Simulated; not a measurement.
```xyz
1
Lattice="0.0000 2.7630 2.7630 2.7630 0.0000 2.7630 2.7630 2.7630 0.0000" Properties=species:S:1:pos:R:3 pbc="T T T"
K      0.0000     0.0000     0.0000
```

Calculation: PBEsol, DFPT electron-phonon coupling, linearised Boltzmann equation (plane waves, PAW, scalar-relativistic). Condition of this run: hydrostatic pressure 5 GPa (the target of the relaxation). How the cell was made: relaxed with this functional, without spin-orbit coupling, then loaded as said.

Estimate the phonon-limited resistivity at 250 K, by direction if it differs.

1.13 μΩ·cm.

How long is the mean free path there?

148 nm, weighted by the current that each state carries. Wires not much wider than this gain resistivity from their walls.

A metal at this level (no band gap). Only scattering by harmonic phonons is included (no impurities, grain boundaries, electron-electron scattering or thermal expansion). Spin-orbit coupling is left out. Phonons are Fourier-interpolated between the q points, which in tests on eleven metals of one or two atoms moved the resistivity by up to 6 %. Here it was a fallback: interpolation with the electrons' phonon self-energy gave a mode of imaginary frequency, so the lattice may be close to unstable and the error larger. The run warned that the eigensolver left some states short of its tolerance. Halving the electron mesh (28x28x28) moves the resistivity by up to 9 % at 250 K, the mean free path by up to 9 %. Smearing 0.20 eV; phonons on a 4x4x4 q mesh, which this run doesn't test.

K (Fm-3m) is not the form stable at room temperature and pressure; it is a metastable, high-pressure, high- or low-temperature or hypothetical form.
